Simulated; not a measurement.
The starting structures come from a database of crystals and need not be the phases stable at ambient conditions.

 Where the default PAW files enter, the runs use the earlier of the program's two default sets.

# Evanescent states of VPO5 (P4/n, not sure to be the ambient phase, 14 atoms a cell, 11.5 Å³ an atom, -4 GPa at this level) along the normal of (100)

Level of theory: r2SCAN (plane waves, PAW).

The gap is the functional's own. No spin-orbit coupling. Mid-gap values are interpolated on the energy grid.

Energies count from the valence-band top; κ is the least over a 8×6 mesh across the current.

| E (eV) | κ (1/Å) | where |
|---|---|---|
| 0.06 | 0.238 | off Γ |
| 0.18 | 0.319 | off Γ |
| 0.30 | 0.358 | off Γ |
| 0.42 | 0.381 | off Γ |
| 0.54 | 0.393 | off Γ |
| 0.66 | 0.402 | off Γ |
| 0.78 | 0.409 | off Γ |
| 0.90 | 0.413 | off Γ |
| 1.02 | 0.417 | off Γ |
| 1.14 | 0.419 | off Γ |
| 1.26 | 0.420 | off Γ |
| 1.38 | 0.420 | off Γ |
| 1.50 | 0.419 | off Γ |
| 1.62 | 0.416 | off Γ |
| 1.74 | 0.411 | off Γ |
| 1.86 | 0.402 | off Γ |
| 1.98 | 0.387 | off Γ |
| 2.10 | 0.358 | off Γ |
| 2.22 | 0.275 | off Γ |

Question: How thick must the barrier be to attenuate the transmission by 10^4 when the electrodes' Fermi level lies at 1.26 eV, and what attenuation does that film give at 1.38 eV?

Answer: d = 4 ln 10 / (2 × 0.420) = 11.0 Å. At 1.38 eV it gives 4 × 0.420/0.420 = 4.0 decades.
